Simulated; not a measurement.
CaF₂ (model structure, started from the HfO2 type, Fm-3m, No. 225, 12 atoms in the cell): smallest band gap, direct or indirect, on the k points sampled by level of theory

No measured value is used here.

| level (code) | value (eV) | cell (Å³/atom) |
|---|---|---|
| LDA | 7.38 | 12.59 |
| PBE | 7.14 | 13.95 |
| PBEsol | 7.25 | 13.27 |
| PBE-D3(BJ) | 7.28 | 13.63 |
| r²SCAN | ___ | 13.41 |
| HSE06 | ___ | 13.27 |

Complete the blanks.


- r²SCAN, value (eV): 8.03
- HSE06, value (eV): 9.51

Computed values are for a static lattice.  Values are at the level's own relaxed cell; HSE06 at the PBEsol cell. Cutoffs and k meshes differ between the levels. The program's density-functional and Hartree–Fock values are scalar-relativistic unless marked +SOC, with PAW data made under PBE.

A model structure was made by putting elements into a prototype or built by hand; here it ended with the formula and space group of a phase in our tables.
